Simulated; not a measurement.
The program is run on Y₂H₂C (P-3m1, 5 atoms in the cell), and the run fails. The aim is a self-consistent single point with DFT, PBEsol, plane waves, default PAW files made with PBE.

Cell that was meant: a = 3.6556 Å, b = 3.6556 Å, c = 5.9973 Å, α = 90.00°, β = 90.00°, γ = 120.00°.

Part of the input:

```yaml
    - [3.65560000, 0.00000000, 0.00000000]
    - [-1.82780000, 3.16584200, 0.00000000]
    - [0.00000000, 0.00000000, 5.99730000]
 atoms:
    - { symbol: H, position: [0.33333300, 0.66666700, 0.60700000] }
    - { symbol: H, position: [0.66666700, 0.33333300, 0.39300000] }
    - { symbol: Y, position: [0.33333300, 0.66666700, 0.22650000] }
```

Output (repeated stretches shortened):

```
Error: YAML parse error: error: line 3 column 3: crystal: missing field `atoms` (a structure is typed as `lattice` and `atoms`, a molecule's as `atoms` in Å alone, or read from a run's directory, `checkpoint`)
 --> <input>:3:3
  |
1 | # Y2H2C
2 | crystal:
3 |   lattice:
  |   ^ crystal: missing field `atoms` (a structure is typed as `lattice` and `atoms`, a molecule's as `atoms` in Å alone, or read from a run's directory, `checkpoint`)
4 |     - [3.65560000, 0.00000000, 0.00000000]
5 |     - [-1.82780000, 3.16584200, 0.00000000]
  |
```

Question: From the messages shown, name the fault and mend the input.

Answer: The fault is broken indentation. In YAML the indentation decides which section a key belongs to. To fix it, restore the indentation. The program stopped before any SCF iteration.

An input that runs soundly differs in these lines (not the only fix; some lines may just follow from the change or write a value another way):
```diff
- atoms:
+  atoms:
```

With that input, the run converged in 7 iterations: free energy E − TS (on the zero of these files) -7871.0265 eV; Fermi level (on the code's own zero) 9.26 eV; pressure -2.65 GPa; largest force (vector length) 0.245 eV/Å (DFT, PBEsol, plane waves, default PAW files made with PBE).

On the sound input: the starting cell comes from a database of published, mostly measured structures (it also holds non-ambient and calculated ones), without a prior relaxation at this level. The program's pressure includes its estimate of the finite-basis (Pulay) stress. Without a gap this mesh is coarse (it stands for a supercell whose shortest vector is 18 Å).
